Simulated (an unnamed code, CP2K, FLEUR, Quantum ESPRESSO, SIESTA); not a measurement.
Code comparison for FeAl (P1, 2 atoms in the cell)

Self-consistent single point, at a second geometry (lattice scaled by 0.98). First geometry:

```yaml
crystal:
  lattice:
    - [2.91000, 0.00000, 0.00000]
    - [0.00000, 2.91000, 0.00000]
    - [0.00000, 0.00000, 2.91000]
  atoms:
    - { symbol: Al, position: [0.50361, 0.49765, 0.50212] }
    - { symbol: Fe, position: [0.99639, 0.00235, 0.99788] }
```

Shared settings, as the unnamed code writes them: kpoints.mp_grid.grid = 10 10 10; scf.occupations.method = fermi_dirac; scf.occupations.width = 0.1 eV. Potentials and cutoffs stand in the table.

```tsv
code	model	ΔF from the first geometry (meV/atom)	pressure (GPa)	largest force (eV/Å)	cutoff
FLEUR	PBE, all-electron FLAPW (FLEUR), scalar-relativistic valence	-3.4	–	–	Kmax 4.6 1/bohr
unnamed code	PBE, PAW files	-7.9	3.61	0.236	420 eV
Quantum ESPRESSO	PBE, GBRV 1.5 ultrasoft (PBE) pseudopotentials	-7.4	3.71	0.238	50 Ry
SIESTA	GGA PBE, numerical atomic orbitals DZP, PseudoDojo PBE standard norm-conserving potentials (rewritten from UPF to PSML)	-14.3	2.34	0.251	grid 300 Ry
CP2K	PBE, GPW, DZVP-MOLOPT-SR-GTH basis, GTH-PBE potentials (GTH_POTENTIALS)	-10.5	3.10	0.238	grid 600 Ry
```

A dash marks a value that a program does not give, or that is left out as unsure.

On the unnamed code's run: spin polarisation is off.

The spread over the programs that give each value: ΔF from the first geometry within 10.9 meV/atom; pressure within 1.37 GPa; largest force within 0.015 eV/Å.

SIESTA and CP2K use small atom-centred bases, whose incompleteness enters pressures, forces and empty levels differently from a plane-wave cutoff. FLEUR treats all electrons, but the usual bases taken here (sphere radii, linearisation, local orbitals, empty states) were not tested for convergence, so the values are no reference for the others. The unnamed code's pressure is given at a fixed set of plane waves, as the other plane-wave codes print theirs; with its correction for the finite basis it is 3.71 GPa. In the pressure, SIESTA (by 1.32) lies more than 1 GPa from the median of the plane-wave programs.

The starting cell has typed, rounded lattice constants, without a prior relaxation at this level. Its atoms were displaced at random from the sites of space group no. 221. For this run, on top of that: lattice scaled by 0.98.

Left out of this page: ABINIT (with a known weakness of the program); GPAW (unsound by tests on forces, stress, charge or solver warnings); Elk (not drawn, or without a comparable value).

Keys are those of the unnamed code.
